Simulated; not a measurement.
Here is the system:

```
CELL_PARAMETERS angstrom
      4.07500     0.00000     0.00000
      0.00000     4.07500     0.00000
      2.03750    -2.03750     4.40600
ATOMIC_POSITIONS crystal
  Ti 0.01903 0.48097 0.96195
  Ti 0.76903 0.23097 0.46195
  Ti 0.23097 0.76903 0.53805
  Ti 0.48097 0.01903 0.03805
  N  0.25000 0.25000 0.50000
  N  0.00000 0.00000 0.00000
```

No spin polarisation.

Level of theory: PBEsol, PAW, 420 eV (no SOC). k-mesh 16×16×16 (Γ-centred); smearing 0.05 eV (Fermi–Dirac).

Predict the band gap, space group and pressure.

The band gap comes out as zero and the space group is I4_1/amd (No. 141). The pressure (mean of the normal stresses, compression positive) is 2.6 GPa.

The cells carry an imposed strain or load. Stability against distortions was not tested. The final runs are not spin-polarised. The cell was made from Ti2N in the anti-anatase structure (space group I4_1/amd, No. 141) by this change: biaxial strain −0.76 %, plane normal [001], relaxed out of plane.
